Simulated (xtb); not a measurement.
xtb 6.7.1, GFN1-xTB: Ir(acac)3, 43 atoms. The geometry is a generated start, not checked to be a minimum at this level.

```json
{
 "run_flags": "--grad",
 "method": "GFN1-xTB",
 "--acc": "1 (default)",
 "--etemp (K)": "300 (default)",
 "basis_functions": "136",
 "valence_electrons": "126"
}
```

Charge 0 and multiplicity 1 are set for this test and not shown to be the ground state.

One run each on 1 thread. Values of broydamp tried: 0.02, 0.05, 0.1, 0.2, 0.4 (default), 0.6, 0.8, 1.

Task: How does the count of SCC iterations change with broydamp, and where is it least?

Result: Fewest SCC iterations, within one of each other: 0.2 with 12, 0.4 (default) with 13. The count rises to 37 at 0.02. All converge to one solution.

```tsv
broydamp	SCC iterations	end
0.02	37	same solution
0.05	20	same solution
0.1	15	same solution
0.2	12	same solution
0.4 (default)	13	same solution
0.6	15	same solution
0.8	18	same solution
1	18	same solution
```
